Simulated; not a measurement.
# Point defects in Au

Consider a 12-atom supercell of Au in the fcc (Cu type) structure (space group Fm-3m, No. 225; a = 4.083 Å) at its relaxed geometry.

One neutral defect a cell, atoms relaxed at fixed cell.

All numbers come from PBEsol/PAW, no SOC.

| case | pressure | largest displacement of a host atom from its site in the perfect cell |
|---|---|---|
| perfect supercell | -0.1 GPa | – |
| H interstitial (started 2.04 Å from the nearest host atom) | 3.4 GPa | 0.06 Å |
| Ag on a Au site | -0.5 GPa | 0.02 Å |
| Pt on a Au site | -2.2 GPa | 0.04 Å |
| Cu on a Au site | -3.9 GPa | 0.05 Å |
| Tl on a Au site, symmetric start | 5.1 GPa | 0.05 Å |

The cell is small, so the values are those of an ordered compound at a high defect concentration; dilute-limit values will differ. Defects with a symmetric start kept the site's symmetry and may sit on a saddle; the others started slightly shaken. All final runs are without spin polarisation.
